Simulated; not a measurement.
SrO₂ (I4/mmm, No. 139; cell taken from a computed entry), treated with PBE (plane waves, PAW).

Run with plane-wave cutoff 500 eV, 16×16×16 k mesh, Fermi–Dirac smearing 0.05 eV, scalar-relativistic PAW data made under PBE.

Computed at the level's own relaxed cell.

**Question.** Give the computed volume per atom, equilibrium lattice constant a, c axis length and band gap.

**Answer.** 
* **volume per atom**: 14.42 Å³/atom
* **equilibrium lattice constant a**: 3.564 Å
* **c axis length**: 6.814 Å
* **band gap**: 2.99 eV (on the SCF k mesh)

Note: the relaxation could not lower the start's symmetry, so the cell can be a saddle point above a distorted one.

Spin–orbit coupling is not included.

Computed values are for the static lattice.

It cost about 60 core-seconds (a rough figure) of CPU time.
